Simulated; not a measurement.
Structures of equal composition on the (111) surface of silicon: B on one of 1 surface atoms, no caps; B on one of 1 atoms under the surface, no caps. The slabs share one bottom face, and each structure is named by its start. These are constructed structures in small cells; real faces may alloy, dewet or reconstruct in larger ones, and not all known structures of the face are among them. Slabs of about 12 Å, Fermi-Dirac smearing of 0.025 eV. Bottom of the slabs: built like the top, H on every dangling bond, free. Relaxed from the named starts with such symmetry as they have, on meshes of like density; energies extrapolated to zero smearing; spin only where a row says so; no spin-orbit coupling, no U. Brackets mark spin-polarised runs, whose order is one that fits the cell.

The numbers are results of PBE (plane waves to 420 eV, PAW), not measurements.

**Question.** Order them by energy per 1x1 cell (lowest first) at the level PBE.

**Answer.** B on one of 1 atoms under the surface, no caps (0.000 eV, a narrow gap of 0.10 eV by band count), B on one of 1 surface atoms, no caps (0.259 eV, gap 0.62 eV on the mesh)
